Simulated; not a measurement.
Starting geometry of a relaxation of a model of amorphous Ti20O42Ge, as a machine-learned potential (CHGNet) left it. It is a model cell: composition and starting density were chosen by hand, and all elements were melted together.

```
Ti20GeO42
1.0
    9.20197     0.00000     0.00000
    0.00000     9.20197     0.00000
    0.00000     0.00000     9.20197
Ti O Ge
20 42 1
Direct
  0.50345   0.79680   0.98874
  0.06111   0.29315   0.25204
  0.21863   0.73049   0.82192
  0.35479   0.66319   0.41155
  0.67038   0.86509   0.49616
  0.81747   0.75405   0.83431
  0.28695   0.35011   0.55528
  0.00612   0.71626   0.54080
  0.35498   0.05911   0.34022
  0.19366   0.02925   0.05195
  0.47621   0.45000   0.78892
  0.55946   0.13174   0.01347
  0.69416   0.51610   0.50503
  0.66745   0.49041   0.08344
  0.07433   0.64648   0.16782
  0.29358   0.05900   0.72185
  0.90584   0.11296   0.81713
  0.97710   0.94826   0.31489
  0.70701   0.24794   0.31084
  0.64521   0.16745   0.65274
  0.29501   0.84836   0.97845
  0.20224   0.64774   0.53901
  0.42489   0.08542   0.86235
  0.70906   0.30699   0.51476
  0.80583   0.79321   0.62062
  0.06683   0.87960   0.12378
  0.68777   0.45743   0.28907
  0.77184   0.94200   0.34816
  0.14614   0.35904   0.41586
  0.69718   0.15467   0.84911
  0.53968   0.64504   0.10701
  0.98634   0.46672   0.18944
  0.53408   0.15388   0.34177
  0.88222   0.54974   0.51842
  0.69625   0.25950   0.10899
  0.37291   0.09297   0.12825
  0.02366   0.71166   0.75145
  0.38492   0.62776   0.82305
  0.28419   0.14073   0.52754
  0.55827   0.00032   0.59417
  0.15117   0.08552   0.26401
  0.37413   0.87080   0.36651
  0.13026   0.57401   0.96807
  0.97165   0.72983   0.32226
  0.04890   0.91640   0.49191
  0.90276   0.17883   0.30338
  0.23521   0.38508   0.75665
  0.41931   0.47048   0.47207
  0.15895   0.26913   0.05938
  0.12846   0.07315   0.84950
  0.79841   0.59902   0.97925
  0.60444   0.95203   0.07122
  0.64021   0.51595   0.70321
  0.25289   0.62265   0.24492
  0.94705   0.31603   0.84944
  0.87661   0.92457   0.90027
  0.57579   0.69313   0.45169
  0.28553   0.87081   0.69191
  0.47013   0.27818   0.67216
  0.51779   0.38646   0.96817
  0.85455   0.09998   0.63603
  0.61875   0.79292   0.83360
  0.11013   0.38819   0.91072
```

Method: PBE, scalar-relativistic without spin-orbit coupling (plane waves to 420 eV, PAW). Sampling: the zone centre alone; Fermi-Dirac width 0.02 eV; no spin polarisation. The cell may change its volume and shape.

Neighbours within Ti-Ti 3.12 Å, Ti-O 2.38 Å, Ti-Ge 2.88 Å, O-O 1.58 Å, O-Ge 2.23 Å, Ge-Ge 2.81 Å count as bonded. Two cations that share two anions don't count as bonded, nor two that share one unless they lie closer than Ti-Ti 3.04 Å, Ti-Ge 2.80 Å, Ge-Ge 2.57 Å.

Problem. What does the relaxation do?

Solution. The energy falls by 52 meV/atom in 69 steps, and the largest force component goes from 0.42 to 0.012 eV/Å. The calculation finished and met its thresholds. The volume changes by +7.6 %, to 838.2 Å³ (the energy change holds a step of up to some meV/atom where a fresh plane-wave basis is taken at the new cell). Stress components of up to 0.0 GPa stay. Mean coordination at one set of cut-offs (metal atoms count anions alone where O, N, F or Cl are present): Ti 5.00 to 4.85, O 2.48 to 2.40, Ge 4.00 to 4.00.

Problem. Which 12 atoms move most, and how (Å, apart from the cell's own change and a common shift)?

Solution. 
```
atom     dx     dy     dz
----  -----  -----  -----
O36   -0.45  -1.27   0.70
O44    0.17   0.02  -1.45
O26   -0.41   1.37   0.06
O41    0.66   0.80   0.28
O23   -0.44   0.19   0.86
O42    0.50  -0.12   0.77
O21    0.00  -0.90   0.08
Ti10   0.23   0.59   0.58
Ti18  -0.24  -0.59  -0.54
O38   -0.05  -0.16  -0.78
O45   -0.06  -0.42  -0.66
Ti15   0.67  -0.13  -0.35
```
